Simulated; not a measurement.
Model: Si(100) 2x1 dimer surface, one row of 4 dimers, 5 layers, bottom layer H-capped and fixed, every top atom capped by H; cell 7.7 x 15.3 Å; one H replaced by OH; about 5 Å thick over the host's atoms, 24 atoms held; the lower dihydride is canted and the layers over it are shifted sideways by a few tenths of an Å, alike in all states. Level of theory: PBE-D3(BJ) (plane waves to 420 eV, PAW). Sampling: 2x1x1 k points. Some slab states were started with spin and the others were run without it. Results hold for this slab, coverage and mesh. Energies are static: no zero-point or thermal part. Each state was relaxed from one prepared geometry.

End state of this step: SiH2Cl2 exchanges a ligand with a surface O-H group and HCl forms. Atoms near the product:

| atom | x (Å) | y (Å) | z (Å) |
|---|---|---|---|
| Si(34) | 4.037 | 8.310 | 7.585 |
| Si(38) | 4.690 | 10.234 | 6.394 |
| H(60) | 8.793 | 8.256 | 8.988 |
| H(61) | 8.842 | 12.188 | 9.017 |
| H(62) | 4.593 | 12.145 | 9.013 |
| O(63) | 4.611 | 8.330 | 9.194 |
| H(64) | 6.011 | 9.407 | 9.544 |
| Si(a0) | 3.822 | 8.224 | 10.649 |
| Cl(a1) | 2.885 | 6.396 | 10.823 |
| Cl(a2) | 6.882 | 10.311 | 9.937 |
| H(a3) | 4.860 | 8.314 | 11.702 |
| H(a4) | 2.780 | 9.277 | 10.750 |

Q: What energy does it take to move HCl into the gas, one a cell, with the surface relaxed behind it, and what are its closest contacts before it leaves?

A: 0.29 eV. Its closest contacts to the rest of the cell: H(64)...O(63) 1.80 Å, H(64)...H(a3) 2.68 Å, H(64)...Si(a0) 2.72 Å.
